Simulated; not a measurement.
## HfO2: response to strain

Take HfO2 in the fluorite structure (space group Fm-3m, No. 225; a = 5.044 Å) as the base. Axes: x, y, z lie along the cube axes.

Strains are applied to the cell and any free atomic positions relax.

All numbers come from an electronic-structure code, PBEsol, PAW, cutoff 420 eV, without spin-orbit coupling.

Notes on the quantities. pressure: mean of the normal stresses, compression positive.

```
change                            pressure    gap character    band gap  shortest interatomic distance
------------------------------  ----------  ---------------  ----------  -----------------------------
base                              0.00 GPa                –     3.69 eV                        2.184 Å
uniaxial strain ε_zz = −3.00 %    8.63 GPa  indirect, M → Γ     3.45 eV                        2.162 Å
uniaxial strain ε_zz = −2.50 %    7.09 GPa  indirect, M → Γ     3.51 eV                        2.166 Å
uniaxial strain ε_zz = −2.00 %  (withheld)  indirect, M → X  (withheld)                     (withheld)
uniaxial strain ε_zz = −0.50 %    1.34 GPa      direct at M     3.66 eV                        2.180 Å
uniaxial strain ε_zz = +0.50 %   -1.30 GPa      direct at X     3.66 eV                        2.188 Å
uniaxial strain ε_zz = +1.00 %   -2.57 GPa      direct at X     3.62 eV                        2.191 Å
uniaxial strain ε_zz = +1.50 %   -3.80 GPa      direct at X     3.59 eV                        2.195 Å
uniaxial strain ε_zz = +2.50 %   -6.17 GPa  indirect, X → Γ     3.50 eV                        2.202 Å
uniaxial strain ε_zz = +3.00 %   -7.31 GPa  indirect, X → Γ     3.43 eV                        2.206 Å
```

Question: Some entries are withheld; estimate them.

Answer: 
- uniaxial strain ε_zz = −2.00 %, pressure: 5.60 GPa
- uniaxial strain ε_zz = −2.00 %, band gap: 3.56 eV
- uniaxial strain ε_zz = −2.00 %, shortest interatomic distance: 2.170 Å

With Hf present, leaving out spin-orbit coupling can change the band edges. No phonon test of stability was made. This is not the structure that HfO2 has at room temperature and ambient pressure. Labels are those of the standard path for the cell's own space group.
